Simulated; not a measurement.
Start of a relaxation of rock salt SnTe, (001) cell, strained to PbTe +3.0% (held in plane at the lattice of PbTe strained by +3 %):

```xyz
4
Lattice="4.7846 0.0000 0.0000 0.0000 4.7846 0.0000 0.0000 0.0000 6.1754" Properties=species:S:1:pos:R:3 pbc="T T T"
Sn     0.0000     0.0000     0.0000
Te     2.3923     2.3923     0.0000
Sn     2.3923     2.3923     3.0877
Te     0.0000     0.0000     3.0877
```

The numbers are results of PBE (plane waves to 420 eV, PAW), not measurements. No spin–orbit coupling. Its k-point mesh 7×7×5, Fermi–Dirac width 0.01 eV.

Held fixed: cell quantities a, b, angles; free forces relaxed under 0.01 eV/Å.

Problem. What does it relax into, and how much energy is released?

Solution. The energy falls by 0.057 eV, and the end has space group I4/mmm, which the start had and the run cannot lower.

```xyz
4
Lattice="4.7846 0.0000 0.0000 0.0000 4.7846 0.0000 0.0000 0.0000 6.3769" Properties=species:S:1:pos:R:3 pbc="T T T"
Sn     0.0000     0.0000     0.0000
Te     2.3923     2.3923     0.0000
Sn     2.3923     2.3923     3.1884
Te     0.0000     0.0000     3.1884
```
